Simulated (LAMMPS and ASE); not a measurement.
Interatomic potentials scored against PBE on 5 thermal frames of Ge (diamond structure), 64 atoms, from DFT MD at 300 K and 0 GPa (started from the crystal; by its diffusion the run was solid).

Reference: DFT, PBE, plane waves, the unnamed code's default PAW set, run with the unnamed code at one k-point, whose own sampling error enters the misses (most for metals); rms force 0.44 eV/Å, static pressure -0.2 GPa, which carries the basis error of a finite cutoff. The cell, 11.72 Å wide for 2×2×2 cubic cells, is stretched well past germanium's measured lattice (the run started from 5.658 Å per cubic cell), so the scores hold for a stretched crystal. Potentials ran in LAMMPS and ASE. The MPtrj networks were trained on PBE and PBE+U, and their training set holds relaxations of crystals, many of these compositions among them. Potentials trained on another functional, or fitted to measurement, also carry the gap between that and the reference.

- SevenNet-l3i5: SevenNet-l3i5, trained on MPtrj
- SNAP Ge_Zuo_JPCA2020.quadratic.snap: classical MD, LAMMPS pair style snap, file Ge_Zuo_JPCA2020.quadratic.snap
- CHGNet 0.3.0: CHGNet 0.3.0, trained on MPtrj (PBE and PBE+U)
- Ge.tersoff: classical MD, LAMMPS pair style tersoff, file Ge.tersoff
- CHGNet r2SCAN: CHGNet transfer-learned on r2SCAN data
- SNAP Ge_Zuo_JPCA2020.snap: classical MD, LAMMPS pair style snap, file Ge_Zuo_JPCA2020.snap
- fitted Lennard-Jones: Lennard-Jones 12-6 pair potential, with sigma and epsilon fitted to these very forces
- SiCGe.tersoff-Si(D)-Ge: classical MD, LAMMPS pair style tersoff, file SiCGe.tersoff (SiCGe.tersoff-Si(D)-Ge)
- SevenNet-0: SevenNet-0, trained on MPtrj

Which of these can stand in for the reference forces here, and which do worse than predicting no force at all?

Best of all: SevenNet-l3i5, 18 % of the rms force. Best of those that run as cheap classical or fitted potentials: SNAP Ge_Zuo_JPCA2020.snap, 30 %. Within 20 %: SevenNet-l3i5. Worse than zero force: none. All, as per cent of the rms force: SevenNet-l3i5 18, SNAP Ge_Zuo_JPCA2020.snap 30, SevenNet-0 33, SNAP Ge_Zuo_JPCA2020.quadratic.snap 35, fitted Lennard-Jones 45, CHGNet 0.3.0 60, SiCGe.tersoff-Si(D)-Ge 63, Ge.tersoff 65, CHGNet r2SCAN 81.

Caution: the potential Ge.tersoff is fitted to germanene, a single layer, and not to bulk or liquid Ge.
